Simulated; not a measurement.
A relaxed cell of amorphous carbon (C80) (2.61 g/cm³) is scaled in volume and its atoms relax again. All values below come from PBE-D3(BJ), scalar-relativistic without spin-orbit coupling (plane waves to 420 eV, PAW). Sampling: one k-point at (1/4, 1/4, 1/4); Fermi-Dirac width 0.05 eV; no spin polarisation.

The cell was made by melting and quenching with the CHGNet potential and then relaxed with DFT. The hot cell started wider than the set density and was brought back towards it in steps. It is the lowest in DFT energy of 2 quenches. It is a model cell: composition and starting density were chosen by hand, and all elements were melted together. The geometry includes D3(BJ) dispersion. A short ab initio anneal came between quench and relaxation. Its density started from a set value of 3.03 and ended at 2.61 g/cm³. The simulated quench (nominally 1600 K/ps over its main leg) is rapid and tends to freeze in more defects than a deposited or slowly cooled glass has. Values belong to this one cell and scatter from quench to quench. The volume was free in the relaxation, at fixed shape. Stress components on the final sampling reach 7.6 GPa. On a 2×2×2 Γ-centred mesh force components of up to 0.22 eV/Å stay, since the relaxation ran on one k-point at (1/4, 1/4, 1/4).

Neighbours within C-C 1.83 Å count as bonded.

Unscaled, the mean coordination (metal atoms count anions alone where O, N, F or Cl are present) is C 3.33.

**Question.** The volume is raised by 6 % and the atoms relax again at fixed cell. Give density, energy change, pressure (negative under tension) and coordination.

**Answer.** 
```csv
volume change,density (g/cm3),energy change (meV/atom),pressure (GPa),coordination C
+6 %,2.46,+18,-12.2,3.30
```
